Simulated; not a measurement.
Consider MoSi2 (space group P6_222, No. 180; a = 4.6134 Å, c = 6.6094 Å; a cell from a computed database, its experimental status unchecked).

(Cell as relaxed with PBE.)

Levels (PAW, earlier PAW set): PBE (420 eV, without spin-orbit coupling); r2SCAN (500 eV, no spin-orbit coupling).

Each level relaxes its own structure.

```
quantity                         PBE      r2SCAN
-------------------  ---------------  ----------
volume per atom             13.54 Å³  (withheld)
lattice parameter a          4.613 Å  (withheld)
lattice parameter c          6.609 Å  (withheld)
band gap                     0.06 eV  (withheld)
gap character        indirect, L → M  (withheld)
```

**Question.** Predict the r2SCAN column.

**Answer.** 
- volume per atom, r2SCAN: 13.30 Å³
- lattice parameter a, r2SCAN: 4.585 Å
- lattice parameter c, r2SCAN: 6.578 Å
- band gap, r2SCAN: 0.16 eV
- gap character, r2SCAN: indirect, L → M

PBE's volume per atom lies 0.232 Å³ above r2SCAN's (1.7 %); PBE's lattice parameter a lies 0.0287 Å above r2SCAN's (0.6 %); PBE's lattice parameter c lies 0.0318 Å above r2SCAN's (0.5 %); PBE's band gap lies 0.10 eV below r2SCAN's; the two agree on the gap character. Neither level is exact; r2SCAN is the comparison here, not a measurement.

Semilocal Kohn–Sham gaps tend to fall short of experiment. Stability against distortions was not tested. The zero or small gap of MoSi2 can change with the level of theory.
